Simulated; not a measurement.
Density of states of LiF (Fm-3m) below the valence band maximum, PBEsol, rigid bands; cell volume 16.1 Å³.

```json
[
 {"energy from edge (eV)": "0.006", "10⁻³ states/eV/cell": "1160"},
 {"energy from edge (eV)": "0.031", "10⁻³ states/eV/cell": "1540"},
 {"energy from edge (eV)": "0.056", "10⁻³ states/eV/cell": "1740"},
 {"energy from edge (eV)": "0.081", "10⁻³ states/eV/cell": "1910"},
 {"energy from edge (eV)": "0.106", "10⁻³ states/eV/cell": "2070"},
 {"energy from edge (eV)": "0.131", "10⁻³ states/eV/cell": "2230"},
 {"energy from edge (eV)": "0.156", "10⁻³ states/eV/cell": "2410"},
 {"energy from edge (eV)": "0.181", "10⁻³ states/eV/cell": "2640"},
 {"energy from edge (eV)": "0.206", "10⁻³ states/eV/cell": "2920"},
 {"energy from edge (eV)": "0.231", "10⁻³ states/eV/cell": "3440"},
 {"energy from edge (eV)": "0.256", "10⁻³ states/eV/cell": "3680"},
 {"energy from edge (eV)": "0.281", "10⁻³ states/eV/cell": "3650"},
 {"energy from edge (eV)": "0.319", "10⁻³ states/eV/cell": "3600"},
 {"energy from edge (eV)": "0.344", "10⁻³ states/eV/cell": "3580"},
 {"energy from edge (eV)": "0.369", "10⁻³ states/eV/cell": "3570"},
 {"energy from edge (eV)": "0.394", "10⁻³ states/eV/cell": "3540"},
 {"energy from edge (eV)": "0.419", "10⁻³ states/eV/cell": "3520"},
 {"energy from edge (eV)": "0.444", "10⁻³ states/eV/cell": "3510"},
 {"energy from edge (eV)": "0.469", "10⁻³ states/eV/cell": "3500"},
 {"energy from edge (eV)": "0.494", "10⁻³ states/eV/cell": "3500"},
 {"energy from edge (eV)": "0.519", "10⁻³ states/eV/cell": "3470"},
 {"energy from edge (eV)": "0.544", "10⁻³ states/eV/cell": "3460"},
 {"energy from edge (eV)": "0.569", "10⁻³ states/eV/cell": "3470"},
 {"energy from edge (eV)": "0.594", "10⁻³ states/eV/cell": "3460"}
]
```

Problem. What effective density of states at 300 K does this give (∫ g(E) exp(−E/k_BT) dE, both spins, divided by the cell's size)?

Solution. 2.3e21 cm⁻³, a density-of-states mass of 20 mₑ, valleys and band degeneracy included.

Spin-orbit coupling is left out. Geometry: cell and atoms relaxed with PBEsol.
